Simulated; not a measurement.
# ZnGeP2: pressure series

Take ZnGeP$_{2}$ in the chalcopyrite structure (space group I-42d, No. 122; a = 5.4242 Å, c = 10.7095 Å) as the base.

Cell and atoms are relaxed at each pressure.

Levels (PAW): PBEsol (420 eV, spin-orbit coupling left out); HSE06 (420 eV, scalar-relativistic without spin-orbit coupling).

Band gaps by level, all at the geometries relaxed with PBEsol:

```
case                PBEsol    HSE06
-----------------  -------  -------
base               1.07 eV  1.85 eV
pressure −1 GPa    1.09 eV  1.86 eV
pressure 0.9 GPa   1.05 eV  1.83 eV
pressure 2.1 GPa   1.03 eV  1.81 eV
pressure 4.5 GPa   0.99 eV  1.77 eV
pressure 15 GPa    0.83 eV  1.60 eV
pressure 22.5 GPa  0.72 eV  1.49 eV
pressure 30 GPa    0.63 eV  1.38 eV
```

Single points use the geometry relaxed with PBEsol. The hybrid gap comes from the SCF mesh plus the semilocal run's edge points and a few special points and is an upper bound. Load acts through the strain it causes; cell and atoms are relaxed under it. Whether these cells are dynamically stable was not tested. Competing high-pressure phases were not computed.
